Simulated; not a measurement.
# Effect of Si → Mg on CdSiP2

Take CdSiP$_{2}$ in the chalcopyrite structure (space group I-42d, No. 122; a = 5.644 Å, c = 10.500 Å) as the base.

Modification: every Si is replaced by Mg, then cell and atoms are relaxed.

Computed with plane-wave PAW DFT at the PBEsol level (unnamed code 420 eV), no spin-orbit coupling. Settings: 11×11×11 k-points, 0.05 eV Fermi–Dirac smearing, for the changed cell.

```csv
quantity,base,changed,shift
volume per atom,20.91 Å³,23.62 Å³,+2.71 Å³
density,4.02 g/cm³,3.49 g/cm³,-0.53 g/cm³
c/a ratio,1.860,1.522,-0.338
space group,I-42d (No. 122),I-42d (No. 122),–
shortest interatomic distance,2.255 Å,2.507 Å,+0.2528 Å
band gap,1.24 eV,zero,–
```

Final structure:

```xyz
8
Lattice="-3.1425 3.1425 4.7828 3.1425 -3.1425 4.7828 3.1425 3.1425 -4.7828" Properties=species:S:1:pos:R:3 pbc="T T T"
Cd     0.0000     0.0000     0.0000
Cd     0.0000     3.1425     2.3914
Mg     0.0000     0.0000     4.7828
Mg     3.1425     0.0000     2.3914
P      1.5454     1.5712     1.1957
P      1.5971     1.5712     5.9786
P      4.7137     1.5454    -1.1957
P     -1.5712     1.5971     3.5871
```

No phonon test of stability was made. As relaxed here, MgCdP2 is a hypothetical phase, not in the database extracts checked. All final runs are without spin polarisation. MgCdP2 changed shape markedly on relaxing (c/a fell to 1.522), but kept the parent's space group, with Cd and Mg each still bonded to four P.
